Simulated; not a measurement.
Surface: C(111) 1x1 surface, 12 top atoms, 3 bilayers, bottom bilayer H-capped and fixed, every top atom capped by H; cell 7.5 x 8.7 Å; about 5 Å thick over the host's atoms, 36 atoms held. These are PBE-D3(BJ) (plane waves to 420 eV, PAW) values and carry that method's errors. k mesh 2 x 1 x 1. Some slab states were started with spin and the others were run without it. A thicker slab, a larger cell or a denser mesh can move such energies by a tenth of an eV or more. No zero-point or entropy terms are included. Each state was relaxed from one prepared geometry.

One SiF3 a cell is brought to C(111):H. Relaxed result near the molecule:

```csv
atom,x (Å),y (Å),z (Å)
H(15),1.257,2.178,7.818
H(30),-0.003,4.350,7.815
H(31),1.258,6.534,7.815
H(62),2.518,4.352,7.816
H(63),3.771,6.529,7.818
H(95),-1.256,6.530,7.818
Si(a0),1.148,5.112,10.800
F(a1),-0.069,5.949,10.132
F(a2),1.029,3.632,10.148
F(a3),2.485,5.742,10.135
```

### Question
What is the adsorption energy against the free SiF3 and the slab before, and how much of it is dispersion?

### Answer
-0.31 eV (negative: bound); the D3 term gives -0.25 eV of it, the free SiF3 being spin-polarised. Its closest contacts to the rest of the cell: F(a2)...H(30) 2.65 Å, F(a1)...H(95) 2.67 Å, F(a3)...H(62) 2.70 Å.
